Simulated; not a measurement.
```
Al3Ga5O12
1.0
    0.00000    -3.01372     0.00000
   11.87299     0.00000    -2.95399
   -0.01243     0.00000     5.80822
Ga Al O
5 3 12
Cartesian
  1.08049   0.00000   4.36880
  6.96080  -1.50686   2.85966
 10.82154   0.00000  -1.49710
  4.79538  -1.50686  -0.03886
  7.82830   0.00000  -0.11266
  1.89119  -1.50686   1.38012
  4.00274   0.00000   2.94827
 10.00242  -1.50686   1.50150
  1.95485   0.00000   0.20696
  7.90483  -1.50686  -1.34738
  9.96026   0.00000   2.66341
  3.95284  -1.50686   4.11410
  2.07125   0.00000   2.74609
  8.04333  -1.50686   1.31178
  9.85135   0.00000   0.13366
  3.82401  -1.50686   1.58954
  5.87160   0.00000   0.02508
 11.90291  -1.50686  -1.44442
  5.88170   0.00000   2.81724
  0.00376  -1.50686   4.31653
```

The mixing enthalpy is taken against the end members in the beta-gallia type (which need not be the stable form of Al2O3), relaxed in the same cell and mesh.

Calculation: PBE (plane waves to 420 eV, PAW). Scalar-relativistic, without spin–orbit coupling; PBE gaps are too small against experiment. Its k-point mesh 7×2×4, Fermi–Dirac width 0.01 eV.

Work out the composition, order, volume and bond lengths of this alloy cell from the relaxed structure above, and estimate its mixing enthalpy and gap.

A 20-atom cell of (Ga,Al)2O3 started in the beta-gallia structure, site fractions Ga 0.625, Al 0.375, short-range order -0.13 in the first shell of the mixed sites (0 is random, a negative value favours unlike neighbours), space group Pm at the end. All three Al atoms sit on octahedral sites, while Ga fills the four tetrahedral sites and one octahedral site, so the mean Ga–O and Al–O bonds compare different coordinations, and the mixing enthalpy holds for this arrangement alone.
```
Item                                                                                               Value
----------------------------------------------------------  --------------------------------------------
volume per atom                                                                                 10.39 Å³
Ga–O bonds                                                  1.904 Å on average, from 1.852 to 2.085 (22)
Al–O bonds                                                  1.953 Å on average, from 1.866 to 2.042 (18)
mixing enthalpy per site of the mixed sublattice                                                  -8 meV
departure of the mean lattice parameter from Vegard's line                                        -0.2 %
PBE gap over the mesh and listed points off it                                                   2.69 eV
```
